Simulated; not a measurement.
Input:

```xyz
2
Lattice="0.0000 2.4281 2.4888 2.4281 0.0000 2.4888 2.4281 2.4281 0.0000" Properties=species:S:1:pos:R:3 pbc="T T T"
Y      0.0000     0.0000     0.0000
N      2.4281     2.4281     2.4888
```

No spin polarisation.

Computed with PBEsol (PAW, spin-orbit coupling left out). k-mesh 12×12×12 (Γ-centred); smearing 0.05 eV (Fermi–Dirac).

Predict the band gap, gap character and stress.


* **Band gap**: 0.07 eV
* **Gap character**: indirect, Γ → X
* **Stress (xx, yy, zz, yz, xz, xy; compression positive)**: (-1.97, -1.97, -7.45, 0.00, 0.00, 0.00) GPa

The cells carry an imposed strain or load. No phonon test of stability was made. The cell was made from YN in the rock salt structure (space group Fm-3m, No. 225) by this change: uniaxial strain ε_zz = +2.50 %. A zero or small gap of YN can be the functional's error rather than a property of the material.
